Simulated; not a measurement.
How far PBE and PBEsol part for ZnCu2SnSe4, Sn → Ti

The reference is ZnCu2SnSe4 (space group I-4, No. 82; a = 5.764 Å, c = 11.526 Å).

(Cell as relaxed with PBE.)

Levels (PAW, earlier PAW set): PBE (420 eV, scalar-relativistic without spin-orbit coupling); PBEsol (420 eV, without spin-orbit coupling).

Each level relaxes its own structure.

```tsv
base	PBE	PBEsol
volume per atom	23.93 Å³	22.65 Å³
lattice parameter a	576.4 pm	565.8 pm
band gap	zero	zero
```

Modification: full substitution Sn → Ti, then cell and atoms are relaxed.

```csv
quantity,PBE,PBEsol
electron mass (principal values),"0.47, 1.0, 1.0 mₑ (at M)","0.45, 0.98, 0.98 mₑ (at M)"
smallest direct gap,0.88 eV,0.91 eV
lattice parameter a,566.0 pm,555.8 pm
band gap,0.55 eV,0.55 eV
```

PBE's smallest direct gap lies 0.03 eV below PBEsol's; PBE's lattice parameter a lies 10.2 pm above PBEsol's (1.8 %); the two agree on the band gap. Neither level is exact; PBEsol is the comparison here, not a measurement.

Effective masses come from finite differences of ±0.01 Å⁻¹. Stability against distortions was not tested. As relaxed here, TiZnCu2Se4 is a hypothetical phase, not in the database extracts checked. All final runs are without spin polarisation. Gaps under 0.05 eV, about the width of the smearing, are given as zero. The zero or small gap of ZnCu2SnSe4 can change with the level of theory.
